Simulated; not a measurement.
Consider Sn (space group I4_1/amd, No. 141; a = 5.9470 Å, c = 3.2123 Å). Axes: x, y, z lie along a, b, c of the conventional cell.

The values are results of plane-wave PAW DFT at the PBE level (unnamed code 420 eV), scalar-relativistic without spin-orbit coupling, not measurements.

Base values:

Shortest interatomic distance: 3.080 Å
Pressure: 0.0 GPa
Band gap: zero

Now apply this change: uniaxial strain ε_xx = +4.28 %, all other strain components held at zero; the atoms relax in the strained cell.

Task: What happens to the shortest interatomic distance, energy relative to the base, pressure, largest internal atomic displacement and band gap?

Result: The shortest interatomic distance goes up by 0.062 Å (3.080 Å → 3.142 Å); the energy rises by 10 meV/atom; the pressure (mean of the normal stresses, compression positive) goes from zero to -1.8 GPa; the largest internal atomic displacement comes out as 0.147 Å; the band gap stays zero.

Without a gap, meshes like the base's 16×16×16 leave anisotropic stresses uncertain by several tenths of a GPa, and small strain energies with them. No phonon test of stability was made.
